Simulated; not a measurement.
Run on LuTlSe₂ (R-3m, 4 atoms in the cell): zone-centre phonon calculation.

Method: LDA (PW92), default PAW files made with PBE (plane waves).

```
CELL_PARAMETERS angstrom
      2.04566     1.18107     7.76154
     -2.04566     1.18107     7.76154
      0.00000    -2.36213     7.76154
ATOMIC_POSITIONS crystal
  Lu 0.00000 0.00000 0.00000
  Tl 0.50000 0.50000 0.50000
  Se 0.73314 0.73314 0.73314
  Se 0.26686 0.26686 0.26686
```

Reference input (self-consistent single point, DFT, LDA (PW92), plane waves, default PAW files made with PBE): basis.ecutwfc = 420 eV; kpoints.mp_grid.grid = 7 7 7; hamiltonian.xc = lda; hamiltonian.pseudopotentials = {kind: paw} (the program's default PAW files); scf.occupations.method = fixed. This run's input differs from it in these lines:

```diff
@@ -20,6 +20,6 @@
   occupations: { method: fixed }
-output:
-  forces: true
-  eigenvalues: true
-  stress: true
+phonons:
+  method: dfpt
+  dielectric: true
+  rigid_motions: translations
```

Log, with long lists cut:

```
SCF iter   1: F=—  HF=-36411.193623 eV  |F-HF|=—  |Δ(HF+E_count)|=         —  Δρ=4.39e-3  dr2=1.84e-2  ethr=1.77e-3  ⟨swp⟩=5.0  Hψ=15194  notcnv=0  defer=403
all-band conjugate gradients solve this SCF's bands
preconditioner: auto → Resta (q_TF=auto, 2.521 Å⁻¹)
SCF iter   2: F=—  HF=-36411.186730 eV  |F-HF|=—  |Δ(HF+E_count)|=   6.89e-3  Δρ=2.45e-3  dr2=5.11e-3  ethr=2.63e-5  ⟨swp⟩=2.9  Hψ=8879  notcnv=0  defer=494
   [... lines left out ...]
SCF iter   7: F=—  HF=-36411.185415 eV  |F-HF|=—  |Δ(HF+E_count)|=   8.38e-5  Δρ=1.61e-5  dr2=4.99e-7  ethr=3.10e-9  ⟨swp⟩=2.8  Hψ=8015  notcnv=0  defer=129
SCF iter   8: F=—  HF=-36411.185415 eV  |F-HF|=—  |Δ(HF+E_count)|=   6.23e-8  Δρ=4.20e-6  dr2=4.00e-8  ethr=7.13e-10  ⟨swp⟩=2.0  Hψ=6838  notcnv=0  defer=129
SCF iter   9: F=—  HF=-36411.185415 eV  |F-HF|=—  |Δ(HF+E_count)|=   8.29e-9  Δρ=1.09e-6  dr2=1.92e-9  ethr=5.71e-11  ⟨swp⟩=2.0  Hψ=6424  notcnv=0  defer=129
SCF iter  10: F=-36411.185415 eV  HF=-36411.185415 eV  |F-HF|=3.64e-11  |Δ(HF+E_count)|=  4.29e-10  Δρ=2.23e-7  dr2=6.19e-11  ethr=1.00e-12  ⟨swp⟩=14.6  Hψ=40665  notcnv=0
SCF 1 converged in 10 iterations: F = -36411.185415 eV  dr2 = 6.19e-11
DFPT response loops at Γ: preconditioner auto → Resta (q_TF=auto, 2.521 Å⁻¹)  ε∞=7.7 (no band partly filled) …
── the response to a field inside a basis, on 10×10×10 k-points: an SCF that follows is theirs, and a resumed run solves both again ──
Crystal: 4 atoms, lattice volume = 112.514 Å³
Bands: 36, of which v1, the nominal top of the filled ones, is band 35 counted from 1 (34 counted from 0)
k-points: 110 of 1000
Initial density: handed on by an earlier stage of this run
Initial wavefunctions: pseudopotential atomic-orbital guess (no wavefunctions were taken with the density)
Eigensolver: Dense (110 Hₖ)
   [... lines left out ...]
WARN: field response: ε∞ stands inside a basis, on 10×10×10 points …
Free energy (F): -36411.185415 eV
Fermi energy:    9.179386 eV
   [... lines left out ...]
         44.29      1             3.7008
   [... 5 lines left out ...]
  optical modes at Γ + LO–TO along q̂ = [0.0000, 0.0000, 1.0000]:
      ω (cm⁻¹)  modes    IR ((D/Å)²/amu)
         33.24      2             0.6182
         84.35      1             1.5376
        108.06      2            15.7768
        121.77      2             0.0000
        154.99      1             0.0000
        180.95      1             5.7981
```

The run converged; its two self-consistency loops took 15 iterations in all, 10 of them in the first. 

Summary of the result:
- Free energy E − TS (on the zero of these files): -36411.1854 eV
- Top of the valence band (on the code's own zero): 9.18 eV
- Gap on the k-point mesh: 1.00 eV
- Zone-centre frequencies (cm⁻¹; negative means imaginary): 0, 0, 0, 33, 33, 44, 108, 108, 122, 122, 151, 155
- ε∞, solved on 10×10×10 k-points, with an error that the code puts at about 0.04 (xx, yy, zz): 8.34, 8.34, 9.23
- Born charges, also from 10×10×10 k-points (mean of the diagonal, e): Lu 3.79, Tl 2.22, Se -3.01, Se -3.01

The starting cell comes from a database of computed structures (which also holds hypothetical and non-ambient phases and stackings), without a prior relaxation at this level. Its lattice was rescaled by up to half a per cent. Spin-orbit coupling is off. The frequencies listed for the zone centre hold no LO-TO term.

Cost on one core of a shared machine: roughly 20 min.

Keys are those of the program.
